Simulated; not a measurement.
BaS₃ (P-42₁m, No. 113), treated with BLYP (plane waves, PAW).

Run with plane-wave cutoff 520 eV, 6×6×8 k mesh (along the axes of the cell as run), Fermi–Dirac smearing 0.01 eV, scalar-relativistic PAW data made under PBE.

Cell (relaxed at this level):

BaS₃ is taken in the tetragonal space group P-42₁m (No. 113), Pearson symbol tP8. Conventional cell: a = b = 7.155 Å, c = 4.346 Å, α = β = γ = 90.00°. Ba on 2a is surrounded by 4 S at 3.297 Å and 8 S at 3.534–3.680 Å. S1 on 2c is coordinated by 2 S at 2.126 Å and 4 Ba at 3.680 Å. S2 on 4e has 1 S at 2.126 Å and 2 Ba at 3.297 Å and 2 Ba at 3.534 Å. (Neighbours: up to the widest gap in distance over summed covalent radii, below 1.35, at either atom; cation-cation and far metal-metal contacts left out.)

Problem. What does this level give for the bulk modulus B0, band gap, smallest direct gap on the k points sampled and pressure derivative B′ of the bulk modulus?

Solution. 
- bulk modulus B0 = 24.5 GPa
- band gap = 1.38 eV
- smallest direct gap on the k points sampled = 1.40 eV
- pressure derivative B′ of the bulk modulus = 8.0

Note: the cell is over a tenth larger than the published one: the level's own overestimate first of all, though another phase or state, or a fault of the published cell, is possible; the bulk modulus comes from volumes at which shape and atoms were relaxed.

Spin–orbit coupling is not included.

Computed values are for the static lattice.

Computing time: very roughly 13 core-minutes.
